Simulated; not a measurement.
Input and output of a self-consistent single point for PdF3 (R3, 8 atoms in the cell) (unnamed code)

Level of theory: PBEsol, default PAW files made with PBE (plane waves; the unnamed code).

Input as run:

Unnamed-code input:
```yaml
crystal:
  lattice:
    - [2.51880100, 1.45423100, 4.72953700]
    - [-2.51880100, 1.45423100, 4.72953700]
    - [0.00000000, -2.90846100, 4.72953700]
  atoms:
    - { symbol: Pd, position: [0.50352400, 0.50352400, 0.50352400], spin: 1.0 }
    - { symbol: Pd, position: [0.00000000, 0.00000000, 0.00000000], spin: 1.0 }
    - { symbol: F, position: [0.09757000, 0.75000000, 0.40243000] }
    - { symbol: F, position: [0.90243000, 0.25000000, 0.59757000] }
    - { symbol: F, position: [0.40243000, 0.09757000, 0.75000000] }
    - { symbol: F, position: [0.59757000, 0.90243000, 0.25000000] }
    - { symbol: F, position: [0.75000000, 0.40243000, 0.09757000] }
    - { symbol: F, position: [0.25000000, 0.59757000, 0.90243000] }
basis:
  ecutwfc: 420.0 eV
kpoints:
  mp_grid: { grid: [5, 5, 5] }
hamiltonian:
  xc: pbesol
  pseudopotentials: { kind: paw }
magnetization:
  spin_polarized: true
scf:
  occupations: { method: gaussian, width: 0.1 eV }
output:
  forces: true
  eigenvalues: true
  stress: true
```

Output, abridged:

```
WARN dft: RAYON_NUM_THREADS=1 ignored (pool sized by the plan → 1); use --threads N
Pseudopotentials: kind: paw
Pseudopotential: Pd, paw, valence charge 18
Pseudopotential: F, paw, valence charge 7
Crystal: 8 atoms, lattice volume = 103.943 Å³
Basis set: ecut = 420 eV, 2067 PW (Γ), exchange–correlation on 80×80×80 points (8 copies of the dense FFT grid, shifted against one another)
Bands: 48, of which v1, the nominal top of the filled ones, is band 39 counted from 1 (38 counted from 0)
Symmetry: 3 space group operations
Space group: R3 (ITA 146), of the structure as read, at distance tolerance 4.7e-5 Å
Magnetic group: BNS 146.10 (UNI 1240), of the structure as read, at distance tolerance 4.7e-5 Å
k-points: 23 of 125 (time reversal used)
PAW frozen core: Pd, regenerated for the run's functional, and the local potential with it
PAW frozen core: F, regenerated for the run's functional, and the local potential with it
Initial density: superposition of atomic densities (chi_scale 0.1, normalization cell, long waves kept (reshape's long-wave potential 0.04 eV rms))
Starting moments: Σ|m| = 2 μB on 2 of 8 sites
Initial wavefunctions: pseudopotential atomic-orbital guess
Eigensolver: davidson
Functional: x = pbesol(κ = 0.804, μ = 0.12345679012345678), c = pbesol(β = 0.046)
SCF iter   1: F=—  HF=-18610.569656 eV  |F-HF|=—  |Δ(HF+E_count)|=         —  Δρ=8.59e-2 (↑5.53e-2 ↓8.59e-2)  dr2=8.87e0  dr2_m=6.94e-1  M=0.932 μB ∫|m|=0.934 μB  β_m=0.30  ethr=3.10e-3  ⟨swp⟩=5.8  Hψ=8604  notcnv=0  defer=28
all-band conjugate gradients solve this SCF's bands
preconditioner: auto → none
SCF iter   2: F=—  HF=-18608.983743 eV  |F-HF|=—  |Δ(HF+E_count)|=    1.59e0  Δρ=4.47e-2 (↑2.99e-2 ↓4.47e-2)  dr2=9.45e-1  dr2_m=2.67e-1  M=1.109 μB ∫|m|=1.112 μB  β_m=0.30  ethr=3.10e-3  ⟨swp⟩=2.5  Hψ=4077  notcnv=0  defer=140
spin-set hold released at iteration 2 (site moments show no strong build)
SCF iter   3: F=—  HF=-18608.973766 eV  |F-HF|=—  |Δ(HF+E_count)|=   9.98e-3  Δρ=2.61e-2 (↑1.72e-2 ↓2.61e-2)  dr2=2.18e-1  dr2_m=1.28e-1  M=1.183 μB ∫|m|=1.187 μB  β_m=0.16  ethr=1.21e-3  ⟨swp⟩=2.3  Hψ=2614  notcnv=0  defer=140
SCF iter   4: F=—  HF=-18609.041068 eV  |F-HF|=—  |Δ(HF+E_count)|=   6.73e-2  Δρ=1.32e-2 (↑8.42e-3 ↓1.32e-2)  dr2=3.94e-2  dr2_m=5.25e-2  M=1.247 μB ∫|m|=1.254 μB  β_m=0.35  ethr=2.79e-4  ⟨swp⟩=1.5  Hψ=2489  notcnv=0  defer=140
SCF iter   5: F=—  HF=-18609.087686 eV  |F-HF|=—  |Δ(HF+E_count)|=   4.66e-2  Δρ=3.93e-3 (↑3.93e-3 ↓3.33e-3)  dr2=1.25e-2  dr2_m=8.91e-3  M=1.339 μB ∫|m|=1.352 μB  β_m=0.40  ethr=5.06e-5  ⟨swp⟩=2.5  Hψ=3945  notcnv=0  defer=140
SCF iter   6: F=—  HF=-18609.097490 eV  |F-HF|=—  |Δ(HF+E_count)|=   9.80e-3  Δρ=6.25e-3 (↑6.25e-3 ↓3.44e-3)  dr2=1.22e-1  dr2_m=6.99e-3  M=1.403 μB ∫|m|=1.420 μB  β_m=0.29  ethr=1.60e-5  ⟨swp⟩=2.0  Hψ=3780  notcnv=0  defer=140  recentre
SCF iter   7: F=—  HF=-18609.089900 eV  |F-HF|=—  |Δ(HF+E_count)|=   7.59e-3  Δρ=2.05e-3 (↑1.88e-3 ↓2.05e-3)  dr2=3.35e-3  dr2_m=2.94e-3  M=1.404 μB ∫|m|=1.422 μB  β_m=0.38  ethr=1.60e-5  ⟨swp⟩=2.6  Hψ=3371  notcnv=0  defer=140
SCF iter   8: F=—  HF=-18609.091052 eV  |F-HF|=—  |Δ(HF+E_count)|=   1.15e-3  Δρ=1.61e-3 (↑1.45e-3 ↓1.61e-3)  dr2=2.04e-4  dr2_m=2.18e-3  M=1.460 μB ∫|m|=1.482 μB  β_m=0.69  ethr=4.29e-6  ⟨swp⟩=1.9  Hψ=2902  notcnv=0  defer=140
SCF iter   9: F=—  HF=-18609.093626 eV  |F-HF|=—  |Δ(HF+E_count)|=   2.57e-3  Δρ=1.46e-3 (↑4.84e-4 ↓1.46e-3)  dr2=2.52e-3  dr2_m=6.06e-4  M=1.587 μB ∫|m|=1.614 μB  β_m=0.69  ethr=2.61e-7  ⟨swp⟩=2.0  Hψ=3886  notcnv=0  defer=140
SCF iter  10: F=—  HF=-18609.093707 eV  |F-HF|=—  |Δ(HF+E_count)|=   8.14e-5  Δρ=5.81e-4 (↑5.81e-4 ↓4.00e-4)  dr2=9.04e-4  dr2_m=2.50e-5  M=1.636 μB ∫|m|=1.666 μB  β_m=0.57  ethr=2.61e-7  ⟨swp⟩=2.6  Hψ=4188  notcnv=0  defer=140
SCF iter  11: F=—  HF=-18609.093487 eV  |F-HF|=—  |Δ(HF+E_count)|=   2.20e-4  Δρ=1.43e-4 (↑9.88e-5 ↓1.43e-4)  dr2=1.63e-5  dr2_m=7.52e-6  M=1.653 μB ∫|m|=1.683 μB  β_m=0.70  ethr=2.61e-7  ⟨swp⟩=2.0  Hψ=4074  notcnv=0  defer=140
SCF iter  12: F=—  HF=-18609.093485 eV  |F-HF|=—  |Δ(HF+E_count)|=   2.47e-6  Δρ=4.73e-5 (↑4.70e-5 ↓4.73e-5)  dr2=1.41e-6  dr2_m=1.79e-6  M=1.648 μB ∫|m|=1.677 μB  β_m=0.78  ethr=2.09e-8  ⟨swp⟩=2.0  Hψ=3646  notcnv=0  defer=140
SCF iter  13: F=—  HF=-18609.093486 eV  |F-HF|=—  |Δ(HF+E_count)|=   1.36e-6  Δρ=1.45e-5 (↑9.32e-6 ↓1.45e-5)  dr2=2.73e-7  dr2_m=5.92e-8  M=1.651 μB ∫|m|=1.681 μB  β_m=0.75  ethr=1.81e-9  ⟨swp⟩=2.0  Hψ=3780  notcnv=0  defer=140
SCF iter  14: F=—  HF=-18609.093486 eV  |F-HF|=—  |Δ(HF+E_count)|=   1.82e-8  Δρ=4.45e-6 (↑4.45e-6 ↓4.39e-6)  dr2=4.97e-8  dr2_m=3.81e-9  M=1.651 μB ∫|m|=1.681 μB  β_m=0.68  ethr=1.28e-10  ⟨swp⟩=10.5  Hψ=8972  notcnv=0
SCF iter  15: F=-18609.093486 eV  HF=-18609.093486 eV  |F-HF|=5.64e-9  |Δ(HF+E_count)|=   7.12e-9  Δρ=1.67e-6 (↑1.67e-6 ↓1.57e-6)  dr2=6.44e-9  dr2_m=8.80e-10  M=1.651 μB ∫|m|=1.681 μB  ethr=6.37e-11  ⟨swp⟩=3.1  Hψ=5699  notcnv=0
SCF 1 converged in 15 iterations: F = -18609.093486 eV  dr2 = 6.44e-9
SCF converged after 15 iterations
Magnetization: 1.6512 μB (39.8256 up, 38.1744 down)
Absolute magnetization: 1.6800 μB (∫|ρ↑−ρ↓|, with the PAW one-centre terms)
Spin contamination: 0.0066 ħ² per cell (⟨S²⟩ above its minimum at these occupations)
Per-site moments (μB) at R_I (Å): [(0.5014232131706879, 0.823629509761656), (0.5028748221735799, 0.8354995164927739), (0.07937348615040546, 0.8354995164927741), (0.08168567492842692, 0.8236295097616563), (0.0793734861504053, 0.8354995164927742), [...]
Free energy (F): -18609.093486 eV
Harris-Foulkes:  -18609.093486 eV  (|F-HF|=5.64e-9)
Internal energy: -18609.073383 eV  (E = F + TS)
E sigma→0 (E₀):  -18609.083435 eV
Entropy (-TS):   -0.020103 eV (-2.513 meV/atom)
Fermi energy:    5.682911 eV
--- Per-component energies (eV) ---
  E_band       = -978.376659
  E_kinetic    = 2236.539293
  E_local      = -9203.191648  (includes V_loc(G=0)·N_el)
  E_nonlocal   = 884.599330
  E_hartree    = 3581.554290
  E_xc         = -796.155543
  E_vxc        = -1016.228191  (∫ρ·V_xc dr)
  E_paw        = -8525.335175  (= ΣΔE_a)
  E_vpaw       = -1043.216073  (= ΣTr[D̂ρ^β])
  E_aug_tail   = 0.012603  (compensation charges beyond the density's cutoff)
  E_ewald      = -6787.956236
  E_core_change = 0.859704  (= ΣΔE_core)
  E_smearing   = -0.020103  (= −TS)
  E_closure    = 0.000000  (closes the sum)
  Σ components = -18609.093486   (vs F -18609.093486, Δ=0.00e0)
--- Forces (eV/Å), atoms counted from 1 ---
  atom   1  Pd     0.00000000    -0.00000004    -1.22918628
  atom   2  Pd     0.00000000     0.00000001     0.26327831
  atom   3  F      0.23339081     0.17954199     0.14583666
  atom   4  F      0.08896266    -0.16523473     0.17613401
  atom   5  F     -0.27218332     0.11235138     0.14583666
  atom   6  F      0.09861615     0.15966130     0.17613399
  atom   7  F      0.03879251    -0.29189335     0.14583667
  atom   8  F     -0.18757881     0.00557345     0.17613400
  max |Σ_I F_I| component: 4.02e-6 eV/Å
--- Stress (GPa, compression-positive) ---
       -2.250986      -0.000002       0.000000
        0.000002      -2.250986      -0.000000
       -0.000000      -0.000000      -2.444093
  P = ⅓ Tr σ = -2.3154 GPa (-23.154 kbar)
  The stress holds the Pulay correction. Without it, at fixed plane waves, as pw.x and ABINIT print it: P = -3.1063 GPa
--- Band table (eV; the first three rows and the last of 46) ---
  k-point 0 ↑: bands = ["-79.8943", "-79.8914", "-45.6088", "-45.6088", "-45.6046", "-45.5986", "-45.5986", "-45.5936", "-17.5733", "-17.1013", "-17.1013", "-16.8809", "-16.7501", "-16.7501", "-1.8721", "-1.8721", "-1.1613", "-0.3866", "-0.3866", [...]
  k-point 1 ↑: bands = ["-79.8943", "-79.8914", "-45.6082", "-45.6082", "-45.6036", "-45.5992", "-45.5992", "-45.5946", "-17.5051", "-17.1055", "-17.0979", "-16.8884", "-16.7947", "-16.7744", "-1.7211", "-1.7144", "-1.0567", "-0.4272", "-0.3037", [...]
  k-point 2 ↑: bands = ["-79.8943", "-79.8914", "-45.6070", "-45.6070", "-45.6012", "-45.6005", "-45.6002", "-45.5973", "-17.3357", "-17.1630", "-17.0905", "-16.9069", "-16.8667", "-16.8173", "-1.3285", "-1.2987", "-0.8701", "-0.7243", "-0.5940", [...]
  k-point 22 ↓: bands = ["-79.4025", "-79.4012", "-45.1124", "-45.1115", "-45.1077", "-45.1077", "-45.0921", "-45.0877", "-17.1852", "-16.9883", "-16.9092", "-16.8555", "-16.6550", "-16.6486", "-1.3917", "-1.1313", "-0.7932", "-0.4341", "-0.0412", [...]
```

The run converged in 15 iterations.

The starting cell comes from a database of computed structures (which also holds hypothetical and non-ambient phases and stackings), without a prior relaxation at this level. Its lattice was rescaled by up to half a per cent. One atom was moved a little off its site on purpose. The magnetic order is the one reached from the typed start; others were not searched systematically. Forces in this geometry exceed 1 eV/Å. The unnamed code's pressure includes its estimate of the finite-basis (Pulay) stress. Without the estimate this run gives -3.11 GPa.

Cost on one core of a shared machine: roughly 30 s.
